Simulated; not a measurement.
Starting geometry of a relaxation of a model of amorphous Ti$_{24}$Si$_{24}$, as a machine-learned potential (CHGNet) left it. It is a model cell: composition and starting density were chosen by hand, and all elements were melted together.

```yaml
crystal:
  lattice:
    - [9.01408, 0.00000, 0.00000]
    - [0.00000, 9.01408, 0.00000]
    - [0.00000, 0.00000, 9.01408]
  atoms:
    - { symbol: Ti, position: [0.18220, 0.77603, 0.87979] }
    - { symbol: Ti, position: [0.61963, 0.14926, 0.45189] }
    - { symbol: Ti, position: [0.48329, 0.63963, 0.29498] }
    - { symbol: Ti, position: [0.70013, 0.64934, 0.77423] }
    - { symbol: Ti, position: [0.05710, 0.27195, 0.13815] }
    - { symbol: Ti, position: [0.10745, 0.31416, 0.50913] }
    - { symbol: Ti, position: [0.22623, 0.66149, 0.53656] }
    - { symbol: Ti, position: [0.43823, 0.41250, 0.56329] }
    - { symbol: Ti, position: [0.30023, 0.47483, 0.03114] }
    - { symbol: Ti, position: [0.91866, 0.99249, 0.28207] }
    - { symbol: Ti, position: [0.26724, 0.19856, 0.83750] }
    - { symbol: Ti, position: [0.55836, 0.17301, 0.97999] }
    - { symbol: Ti, position: [0.72348, 0.47276, 0.09443] }
    - { symbol: Ti, position: [0.20513, 0.80511, 0.22335] }
    - { symbol: Ti, position: [0.72640, 0.85922, 0.50707] }
    - { symbol: Ti, position: [0.76952, 0.33873, 0.69270] }
    - { symbol: Ti, position: [0.77453, 0.01652, 0.76747] }
    - { symbol: Ti, position: [0.11439, 0.96692, 0.58570] }
    - { symbol: Ti, position: [0.98323, 0.49661, 0.90126] }
    - { symbol: Ti, position: [0.44156, 0.92112, 0.72099] }
    - { symbol: Ti, position: [0.72443, 0.52408, 0.44577] }
    - { symbol: Ti, position: [0.88811, 0.78704, 0.01403] }
    - { symbol: Ti, position: [0.56623, 0.93855, 0.20830] }
    - { symbol: Ti, position: [0.00573, 0.55698, 0.23948] }
    - { symbol: Si, position: [0.52503, 0.36009, 0.27278] }
    - { symbol: Si, position: [0.51913, 0.68681, 0.56212] }
    - { symbol: Si, position: [0.98126, 0.75441, 0.43319] }
    - { symbol: Si, position: [0.76547, 0.72763, 0.25553] }
    - { symbol: Si, position: [0.94455, 0.78230, 0.72634] }
    - { symbol: Si, position: [0.53403, 0.18931, 0.71181] }
    - { symbol: Si, position: [0.42232, 0.72691, 0.04488] }
    - { symbol: Si, position: [0.00852, 0.19018, 0.76017] }
    - { symbol: Si, position: [0.07461, 0.00245, 0.03242] }
    - { symbol: Si, position: [0.87298, 0.31693, 0.34735] }
    - { symbol: Si, position: [0.83836, 0.24922, 0.95116] }
    - { symbol: Si, position: [0.88413, 0.12049, 0.53191] }
    - { symbol: Si, position: [0.95613, 0.54152, 0.61273] }
    - { symbol: Si, position: [0.39280, 0.89565, 0.43283] }
    - { symbol: Si, position: [0.33497, 0.14091, 0.54717] }
    - { symbol: Si, position: [0.40103, 0.63624, 0.78760] }
    - { symbol: Si, position: [0.26130, 0.46488, 0.31671] }
    - { symbol: Si, position: [0.18841, 0.08141, 0.32152] }
    - { symbol: Si, position: [0.20466, 0.46541, 0.74314] }
    - { symbol: Si, position: [0.73228, 0.17799, 0.18540] }
    - { symbol: Si, position: [0.62097, 0.87471, 0.94294] }
    - { symbol: Si, position: [0.54128, 0.42458, 0.86106] }
    - { symbol: Si, position: [0.33341, 0.21321, 0.14097] }
    - { symbol: Si, position: [0.34928, 0.97681, 0.00361] }
```

Method: PBE, scalar-relativistic without spin-orbit coupling (plane waves to 420 eV, PAW). Sampling: one k-point at (1/4, 1/4, 1/4); Fermi-Dirac width 0.1 eV; no spin polarisation. One k-point is coarse where levels lie close to the Fermi energy, as here: forces can move by some tenths of an eV/Å on a denser mesh. The cell may change its volume and shape.

Neighbours within Ti-Ti 3.92 Å, Ti-Si 3.32 Å, Si-Si 2.74 Å count as bonded.

Task: What does the relaxation do?

Result: The energy falls by 53 meV/atom in 34 steps, and the largest force component goes from 0.74 to 0.007 eV/Å. Self-consistency was reached. The volume changes by +1.3 %, to 741.7 Å³ (the energy change holds a step of up to some meV/atom where a fresh plane-wave basis is taken at the new cell). Stress components of up to 0.0 GPa stay. Mean coordination at one set of cut-offs (metal atoms count anions alone where O, N, F or Cl are present): Ti 14.92 to 14.92, Si 9.00 to 8.83.

Task: Which 12 atoms move most, and how (Å, apart from the cell's own change and a common shift)?

Result: 
```json
[
 {"atom": "Si44", "dx": "0.71", "dy": "-0.93", "dz": "-1.17"},
 {"atom": "Ti13", "dx": "-0.68", "dy": "0.71", "dz": "-0.44"},
 {"atom": "Si35", "dx": "-0.12", "dy": "0.72", "dz": "0.45"},
 {"atom": "Ti24", "dx": "-0.35", "dy": "-0.07", "dz": "-0.54"},
 {"atom": "Si40", "dx": "0.29", "dy": "0.25", "dz": "0.35"},
 {"atom": "Si43", "dx": "0.41", "dy": "0.02", "dz": "0.13"},
 {"atom": "Si46", "dx": "-0.29", "dy": "-0.09", "dz": "-0.26"},
 {"atom": "Si34", "dx": "-0.22", "dy": "-0.27", "dz": "-0.13"},
 {"atom": "Si25", "dx": "0.31", "dy": "-0.12", "dz": "-0.16"},
 {"atom": "Si31", "dx": "-0.03", "dy": "0.05", "dz": "0.36"},
 {"atom": "Si32", "dx": "-0.16", "dy": "0.08", "dz": "0.32"},
 {"atom": "Ti19", "dx": "0.13", "dy": "0.10", "dz": "-0.27"}
]
```
